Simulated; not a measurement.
AgCl (Fm-3m), the program with PBEsol with spin-orbit coupling, rigid bands. Condition of this run: spin-orbit coupling switched on. Band gap 0.68 eV, N_c = 3.38e18 cm⁻³ and N_v = 1.80e20 cm⁻³ at 300 K, conductivity masses of 0.260 mₑ (electrons) and 0.834 mₑ (holes). Take k_BT = 0.02585 eV.

Problem. What built-in voltage has an abrupt junction with N_A = 1e17 and N_D = 1e17 cm⁻³, all dopants ionised?

Solution. V_bi = E_g/e − (k_BT/e) ln(N_c N_v/(N_A N_D)) = 0.68 − 0.02585 × 11.02 = 0.40 V, for the computed gap.

Problem. Find the intrinsic carrier density and the intrinsic Fermi level.

Solution. n_i = √(N_c N_v) exp(−E_g/2k_BT) = 2.47e19 × exp(−13.15) = 4.8e13 cm⁻³. The level lies (k_BT/2) ln(N_v/N_c) = 51 meV from mid-gap (positive towards the conduction band). Each 0.1 eV added to the gap lowers n_i by a factor of 6.9.

Problem. A film of it is 5 nm thick. Estimate the confinement energies in an infinite well.

Solution. ħ²π²/(2m t²) = 0.376 eV·nm²/(m/mₑ × t²) gives 57.9 meV for electrons and 18.0 meV for holes, so the gap would widen to about 0.76 eV. Finite barriers and nonparabolic bands lower this, and with several valleys or bands the heaviest mass along the normal sets the lowest level, not this average.

Rigid bands with the computed gap; masses take one relaxation time for all states.
